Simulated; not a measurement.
System: interstitial In in silicon (charge state +1). All values below come from PBE, PAW (plane waves to 420 eV).

216-site cell at the relaxed PBE lattice, one k-point at (0.250, 0.250, 0.250), smearing 0.01 eV, spin-restricted, no finite-size correction. Energies are static. The charge state is imposed; whether it is stable for some Fermi level was not computed. Sites that were not tried may lie lower.

Barriers: single points on a 2×2×2 k-point mesh shifted by half a step at the bands' geometries.

Relaxed starting cell (atoms counted from 1):

```yaml
crystal:
  lattice:
    - [16.41000, 0.00000, 0.00000]
    - [0.00000, 16.41000, 0.00000]
    - [0.00000, 0.00000, 16.41000]
  atoms:
    - { symbol: Si, position: [0.92937, 0.92946, 0.09614] }
    - { symbol: Si, position: [0.00015, 0.00034, 0.50078] }
    - { symbol: Si, position: [0.99999, 0.00017, 0.83237] }
    - { symbol: Si, position: [0.00015, 0.33402, 0.16708] }
    - { symbol: Si, position: [0.00000, 0.33629, 0.50301] }
    - { symbol: Si, position: [0.00011, 0.33378, 0.83321] }
    - { symbol: Si, position: [0.99999, 0.66563, 0.16691] }
    - { symbol: Si, position: [0.00012, 0.66644, 0.50055] }
    - { symbol: Si, position: [0.99951, 0.66499, 0.83171] }
    - { symbol: Si, position: [0.33384, 0.00035, 0.16707] }
    - { symbol: Si, position: [0.33610, 0.00017, 0.50299] }
    - { symbol: Si, position: [0.33359, 0.00029, 0.83321] }
    - { symbol: Si, position: [0.33610, 0.33626, 0.16691] }
    - { symbol: Si, position: [0.33361, 0.33377, 0.50052] }
    - { symbol: Si, position: [0.33337, 0.33355, 0.83384] }
    - { symbol: Si, position: [0.33363, 0.66646, 0.16702] }
    - { symbol: Si, position: [0.33338, 0.66713, 0.50026] }
    - { symbol: Si, position: [0.33330, 0.66672, 0.83345] }
    - { symbol: Si, position: [0.66545, 0.00016, 0.16691] }
    - { symbol: Si, position: [0.66625, 0.00030, 0.50058] }
    - { symbol: Si, position: [0.66483, 0.99968, 0.83173] }
    - { symbol: Si, position: [0.66628, 0.33382, 0.16703] }
    - { symbol: Si, position: [0.66696, 0.33355, 0.50025] }
    - { symbol: Si, position: [0.66654, 0.33348, 0.83344] }
    - { symbol: Si, position: [0.66480, 0.66498, 0.16642] }
    - { symbol: Si, position: [0.66658, 0.66675, 0.50018] }
    - { symbol: Si, position: [0.66616, 0.66634, 0.83304] }
    - { symbol: Si, position: [0.08315, 0.25029, 0.08422] }
    - { symbol: Si, position: [0.08429, 0.25463, 0.42136] }
    - { symbol: Si, position: [0.08343, 0.25032, 0.75024] }
    - { symbol: Si, position: [0.08351, 0.58300, 0.08327] }
    - { symbol: Si, position: [0.08344, 0.58352, 0.41706] }
    - { symbol: Si, position: [0.08368, 0.58290, 0.74963] }
    - { symbol: Si, position: [0.08605, 0.91068, 0.07741] }
    - { symbol: Si, position: [0.08315, 0.91752, 0.41703] }
    - { symbol: Si, position: [0.08351, 0.91653, 0.74975] }
    - { symbol: Si, position: [0.41676, 0.25035, 0.08373] }
    - { symbol: Si, position: [0.41751, 0.25076, 0.41750] }
    - { symbol: Si, position: [0.41685, 0.25049, 0.75064] }
    - { symbol: Si, position: [0.41663, 0.58325, 0.08360] }
    - { symbol: Si, position: [0.41685, 0.58390, 0.41721] }
    - { symbol: Si, position: [0.41672, 0.58353, 0.75022] }
    - { symbol: Si, position: [0.41669, 0.91681, 0.08354] }
    - { symbol: Si, position: [0.41677, 0.91700, 0.41710] }
    - { symbol: Si, position: [0.41661, 0.91688, 0.75001] }
    - { symbol: Si, position: [0.74952, 0.25087, 0.08358] }
    - { symbol: Si, position: [0.75018, 0.25010, 0.41686] }
    - { symbol: Si, position: [0.74993, 0.25068, 0.74985] }
    - { symbol: Si, position: [0.74941, 0.58270, 0.08360] }
    - { symbol: Si, position: [0.74995, 0.58314, 0.41738] }
    - { symbol: Si, position: [0.74990, 0.58328, 0.75000] }
    - { symbol: Si, position: [0.74725, 0.91612, 0.08285] }
    - { symbol: Si, position: [0.74952, 0.91691, 0.41762] }
    - { symbol: Si, position: [0.74941, 0.91686, 0.74939] }
    - { symbol: Si, position: [0.00025, 0.16727, 0.99899] }
    - { symbol: Si, position: [0.00008, 0.17312, 0.33985] }
    - { symbol: Si, position: [0.00006, 0.16704, 0.66691] }
    - { symbol: Si, position: [0.99999, 0.49985, 0.00005] }
    - { symbol: Si, position: [0.00007, 0.50019, 0.33378] }
    - { symbol: Si, position: [0.99988, 0.50050, 0.66728] }
    - { symbol: Si, position: [0.00034, 0.82777, 0.99450] }
    - { symbol: Si, position: [0.00030, 0.83229, 0.33397] }
    - { symbol: Si, position: [0.99999, 0.83333, 0.66658] }
    - { symbol: Si, position: [0.33315, 0.16679, 0.00034] }
    - { symbol: Si, position: [0.33447, 0.16746, 0.33421] }
    - { symbol: Si, position: [0.33371, 0.16712, 0.66744] }
    - { symbol: Si, position: [0.33339, 0.49992, 0.00014] }
    - { symbol: Si, position: [0.33371, 0.50069, 0.33385] }
    - { symbol: Si, position: [0.33339, 0.50025, 0.66696] }
    - { symbol: Si, position: [0.33337, 0.83348, 0.00024] }
    - { symbol: Si, position: [0.33315, 0.83363, 0.33355] }
    - { symbol: Si, position: [0.33338, 0.83343, 0.66667] }
    - { symbol: Si, position: [0.66575, 0.16758, 0.00028] }
    - { symbol: Si, position: [0.66646, 0.16697, 0.33370] }
    - { symbol: Si, position: [0.66678, 0.16691, 0.66683] }
    - { symbol: Si, position: [0.66627, 0.49972, 0.99991] }
    - { symbol: Si, position: [0.66676, 0.50011, 0.33367] }
    - { symbol: Si, position: [0.66657, 0.50002, 0.66671] }
    - { symbol: Si, position: [0.66501, 0.83241, 0.99909] }
    - { symbol: Si, position: [0.66580, 0.83356, 0.33430] }
    - { symbol: Si, position: [0.66627, 0.83318, 0.66643] }
    - { symbol: Si, position: [0.10436, 0.10445, 0.27120] }
    - { symbol: Si, position: [0.08365, 0.08383, 0.58390] }
    - { symbol: Si, position: [0.08315, 0.08336, 0.91606] }
    - { symbol: Si, position: [0.08364, 0.41716, 0.25056] }
    - { symbol: Si, position: [0.08395, 0.41839, 0.58512] }
    - { symbol: Si, position: [0.08347, 0.41672, 0.91691] }
    - { symbol: Si, position: [0.08316, 0.74933, 0.25008] }
    - { symbol: Si, position: [0.08347, 0.75020, 0.58343] }
    - { symbol: Si, position: [0.08578, 0.74597, 0.91271] }
    - { symbol: Si, position: [0.41700, 0.08381, 0.25055] }
    - { symbol: Si, position: [0.41820, 0.08412, 0.58512] }
    - { symbol: Si, position: [0.41656, 0.08364, 0.91690] }
    - { symbol: Si, position: [0.41820, 0.41838, 0.25085] }
    - { symbol: Si, position: [0.41692, 0.41707, 0.58379] }
    - { symbol: Si, position: [0.41668, 0.41687, 0.91699] }
    - { symbol: Si, position: [0.41656, 0.75018, 0.25039] }
    - { symbol: Si, position: [0.41667, 0.75030, 0.58359] }
    - { symbol: Si, position: [0.41646, 0.75005, 0.91680] }
    - { symbol: Si, position: [0.74915, 0.08333, 0.25007] }
    - { symbol: Si, position: [0.75001, 0.08364, 0.58346] }
    - { symbol: Si, position: [0.74581, 0.08594, 0.91275] }
    - { symbol: Si, position: [0.74999, 0.41675, 0.25039] }
    - { symbol: Si, position: [0.75013, 0.41685, 0.58358] }
    - { symbol: Si, position: [0.74987, 0.41665, 0.91678] }
    - { symbol: Si, position: [0.74583, 0.74602, 0.25262] }
    - { symbol: Si, position: [0.74990, 0.75009, 0.58337] }
    - { symbol: Si, position: [0.74941, 0.74960, 0.91633] }
    - { symbol: Si, position: [0.16707, 0.00046, 0.99898] }
    - { symbol: Si, position: [0.17296, 0.00020, 0.33981] }
    - { symbol: Si, position: [0.16686, 0.00025, 0.66692] }
    - { symbol: Si, position: [0.16661, 0.33331, 0.00036] }
    - { symbol: Si, position: [0.16732, 0.33466, 0.33423] }
    - { symbol: Si, position: [0.16694, 0.33388, 0.66744] }
    - { symbol: Si, position: [0.16739, 0.66591, 0.00029] }
    - { symbol: Si, position: [0.16681, 0.66664, 0.33370] }
    - { symbol: Si, position: [0.16674, 0.66697, 0.66681] }
    - { symbol: Si, position: [0.49967, 0.00016, 0.00005] }
    - { symbol: Si, position: [0.50001, 0.00025, 0.33378] }
    - { symbol: Si, position: [0.50031, 0.00006, 0.66728] }
    - { symbol: Si, position: [0.49974, 0.33359, 0.00014] }
    - { symbol: Si, position: [0.50051, 0.33387, 0.33384] }
    - { symbol: Si, position: [0.50009, 0.33353, 0.66696] }
    - { symbol: Si, position: [0.49952, 0.66645, 0.99993] }
    - { symbol: Si, position: [0.49994, 0.66695, 0.33366] }
    - { symbol: Si, position: [0.49985, 0.66675, 0.66673] }
    - { symbol: Si, position: [0.82762, 0.00048, 0.99450] }
    - { symbol: Si, position: [0.83207, 0.00046, 0.33399] }
    - { symbol: Si, position: [0.83315, 0.00016, 0.66659] }
    - { symbol: Si, position: [0.83330, 0.33358, 0.00023] }
    - { symbol: Si, position: [0.83343, 0.33333, 0.33354] }
    - { symbol: Si, position: [0.83324, 0.33357, 0.66667] }
    - { symbol: Si, position: [0.83222, 0.66518, 0.99908] }
    - { symbol: Si, position: [0.83340, 0.66600, 0.33429] }
    - { symbol: Si, position: [0.83301, 0.66644, 0.66640] }
    - { symbol: Si, position: [0.25444, 0.25461, 0.25121] }
    - { symbol: Si, position: [0.25061, 0.25078, 0.58444] }
    - { symbol: Si, position: [0.24996, 0.25013, 0.91708] }
    - { symbol: Si, position: [0.25017, 0.58351, 0.25034] }
    - { symbol: Si, position: [0.25032, 0.58392, 0.58374] }
    - { symbol: Si, position: [0.25051, 0.58311, 0.91683] }
    - { symbol: Si, position: [0.25015, 0.91746, 0.25007] }
    - { symbol: Si, position: [0.25019, 0.91702, 0.58366] }
    - { symbol: Si, position: [0.25066, 0.91682, 0.91646] }
    - { symbol: Si, position: [0.58334, 0.25033, 0.25034] }
    - { symbol: Si, position: [0.58375, 0.25047, 0.58373] }
    - { symbol: Si, position: [0.58294, 0.25070, 0.91683] }
    - { symbol: Si, position: [0.58270, 0.58288, 0.25056] }
    - { symbol: Si, position: [0.58336, 0.58354, 0.58359] }
    - { symbol: Si, position: [0.58310, 0.58330, 0.91678] }
    - { symbol: Si, position: [0.58285, 0.91652, 0.25044] }
    - { symbol: Si, position: [0.58305, 0.91689, 0.58360] }
    - { symbol: Si, position: [0.58248, 0.91689, 0.91630] }
    - { symbol: Si, position: [0.91730, 0.25032, 0.25009] }
    - { symbol: Si, position: [0.91683, 0.25037, 0.58365] }
    - { symbol: Si, position: [0.91664, 0.25085, 0.91646] }
    - { symbol: Si, position: [0.91635, 0.58303, 0.25043] }
    - { symbol: Si, position: [0.91674, 0.58322, 0.58357] }
    - { symbol: Si, position: [0.91671, 0.58266, 0.91629] }
    - { symbol: Si, position: [0.91048, 0.91072, 0.25295] }
    - { symbol: Si, position: [0.91662, 0.91680, 0.58359] }
    - { symbol: Si, position: [0.91594, 0.91609, 0.91415] }
    - { symbol: Si, position: [0.17296, 0.17310, 0.16692] }
    - { symbol: Si, position: [0.16732, 0.16751, 0.50140] }
    - { symbol: Si, position: [0.16680, 0.16698, 0.83339] }
    - { symbol: Si, position: [0.16687, 0.50018, 0.16699] }
    - { symbol: Si, position: [0.16694, 0.50071, 0.50062] }
    - { symbol: Si, position: [0.16675, 0.50009, 0.83368] }
    - { symbol: Si, position: [0.16707, 0.83228, 0.16720] }
    - { symbol: Si, position: [0.16663, 0.83368, 0.50004] }
    - { symbol: Si, position: [0.16739, 0.83354, 0.83265] }
    - { symbol: Si, position: [0.50001, 0.16703, 0.16697] }
    - { symbol: Si, position: [0.50052, 0.16710, 0.50061] }
    - { symbol: Si, position: [0.49993, 0.16693, 0.83369] }
    - { symbol: Si, position: [0.50032, 0.50050, 0.16677] }
    - { symbol: Si, position: [0.50009, 0.50026, 0.50027] }
    - { symbol: Si, position: [0.49984, 0.50002, 0.83344] }
    - { symbol: Si, position: [0.49968, 0.83333, 0.16690] }
    - { symbol: Si, position: [0.49977, 0.83341, 0.50032] }
    - { symbol: Si, position: [0.49950, 0.83319, 0.83319] }
    - { symbol: Si, position: [0.83206, 0.16730, 0.16721] }
    - { symbol: Si, position: [0.83348, 0.16677, 0.50005] }
    - { symbol: Si, position: [0.83336, 0.16756, 0.83267] }
    - { symbol: Si, position: [0.83313, 0.49988, 0.16690] }
    - { symbol: Si, position: [0.83323, 0.49995, 0.50030] }
    - { symbol: Si, position: [0.83301, 0.49969, 0.83317] }
    - { symbol: Si, position: [0.82763, 0.82780, 0.16719] }
    - { symbol: Si, position: [0.83333, 0.83349, 0.50024] }
    - { symbol: Si, position: [0.83220, 0.83236, 0.83191] }
    - { symbol: Si, position: [0.25013, 0.08333, 0.08418] }
    - { symbol: Si, position: [0.25443, 0.08446, 0.42136] }
    - { symbol: Si, position: [0.25015, 0.08363, 0.75025] }
    - { symbol: Si, position: [0.25018, 0.41692, 0.08374] }
    - { symbol: Si, position: [0.25061, 0.41769, 0.41752] }
    - { symbol: Si, position: [0.25032, 0.41703, 0.75062] }
    - { symbol: Si, position: [0.25065, 0.74971, 0.08360] }
    - { symbol: Si, position: [0.24994, 0.75036, 0.41686] }
    - { symbol: Si, position: [0.25051, 0.75009, 0.74984] }
    - { symbol: Si, position: [0.58284, 0.08368, 0.08325] }
    - { symbol: Si, position: [0.58335, 0.08361, 0.41707] }
    - { symbol: Si, position: [0.58273, 0.08384, 0.74964] }
    - { symbol: Si, position: [0.58308, 0.41683, 0.08359] }
    - { symbol: Si, position: [0.58372, 0.41701, 0.41720] }
    - { symbol: Si, position: [0.58335, 0.41690, 0.75022] }
    - { symbol: Si, position: [0.58250, 0.74960, 0.08361] }
    - { symbol: Si, position: [0.58295, 0.75013, 0.41740] }
    - { symbol: Si, position: [0.58309, 0.75009, 0.75003] }
    - { symbol: Si, position: [0.91043, 0.08623, 0.07738] }
    - { symbol: Si, position: [0.91733, 0.08333, 0.41702] }
    - { symbol: Si, position: [0.91635, 0.08370, 0.74975] }
    - { symbol: Si, position: [0.91662, 0.41688, 0.08356] }
    - { symbol: Si, position: [0.91683, 0.41694, 0.41709] }
    - { symbol: Si, position: [0.91671, 0.41680, 0.75000] }
    - { symbol: Si, position: [0.91595, 0.74742, 0.08284] }
    - { symbol: Si, position: [0.91675, 0.74973, 0.41758] }
    - { symbol: Si, position: [0.91670, 0.74958, 0.74938] }
    - { symbol: In, position: [0.01803, 0.01837, 0.18504] }
```
Cell charge +1.

End state 1 differs by these moves (Å; atoms that move under 0.08 Å are left out):

| atom | element | Δx | Δy | Δz |
|---|---|---|---|---|
| 1 | Si | 0.81 | 0.82 | 0.82 |
| 82 | Si | 0.81 | 0.82 | 0.82 |
| 217 | In | 0.77 | 0.77 | 0.77 |

### Question
What is the computed forward and backward barriers to end state 1 (PBE, PAW)?

### Answer
forward 0.40 eV, backward 0.40 eV; at the saddle point atom 1 has neighbours In at 2.53; 3 Si at 2.39, 3 Si at 2.99 Å. The saddle point's order was not checked, and it lies on a symmetry element of the cell, where a band can be held.
